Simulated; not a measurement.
Take TiS2 in the CdI2 type structure (space group P-3m1, No. 164; a = 3.410 Å, c = 5.741 Å; layered, stacked along the Cartesian z axis) as the base. Axes: x lies along a and z along c of the hexagonal cell.

Method: DFT with r2SCAN+rVV10, PAW potentials and a 500 eV plane-wave cutoff, without spin-orbit coupling.

Before the change:

| Property | Result |
|---|---|
| Valence-band top at Γ | 0.00, 0.00, -0.15 eV |
| Width of the top valence band | 2.64 eV |

One thing is altered: the cell is stretched by 3.39 % along z with no lateral relaxation, atoms relaxed at fixed cell.

Task: How does this affect the valence-band top at Γ, width of the top valence band and valley order?

Result: The valence-band top at Γ (three highest levels, from the VBM) becomes 0.00, 0.00, -0.38 eV (base: 0.00, 0.00, -0.15 eV); the width of the top valence band stays essentially unchanged (2.64 eV against 2.62 eV); the valley order (the lowest conduction-band minima on the path, energy above the VBM, named in the base's zone) comes out as L (1/2, 0, 1/2) 0.14 eV; A (0, 0, 1/2) 0.60 eV.

The levels and masses belong to the bands next to the band gap. The cells carry an imposed strain or load. Stability against distortions was not tested. All final runs are without spin polarisation.
